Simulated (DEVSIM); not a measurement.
System: In0.49Ga0.51P p-n junction from an implanted or diffused profile, at 300 K.

Layer 1 from the left is In0.49Ga0.51P, thickness (μm) 18.0, Nd (cm⁻³) 7.4e16, τn (s) 7.2e-9, τp (s) 7.2e-9.

Added acceptor profile: 2.8e18 cm⁻³ × exp(−(x − 0.02 μm)²/(2·(0.11 μm)²)). Left contact: ohmic. Right contact: ohmic. Voltage is applied to the left contact. Recombination: SRH at mid-gap, radiative. Mobility is μmin + (μ − μmin)/(1 + (N/Nref)^α).

Constants are typed, rounded textbook-type inputs, not results; the design itself was drawn at random and stands for no fabricated device. Values at 300 K.

In0.49Ga0.51P: gap (eV) 1.89, affinity (eV) 4, permittivity 11.8, Nc (cm⁻³) 9e17, Nv (cm⁻³) 1.3e19, μn (cm²/Vs) 1500, μp (cm²/Vs) 80, μn,min 400, μp,min 15, Nref,n 2e16, Nref,p 1.5e17, αn 0.7, αp 0.8, B (cm³/s) 1e-10.

Model (solved in DEVSIM): 1D drift-diffusion, Boltzmann statistics, complete ionisation; no tunnelling, impact ionisation, image-force lowering or self-heating.

Q: What does the simulation give for the dark forward voltage at 100 A/cm², the potential step across the device at zero bias?

A: dark forward voltage at 100 A/cm² 1.679 V; potential step across the device at zero bias 1.785 V.
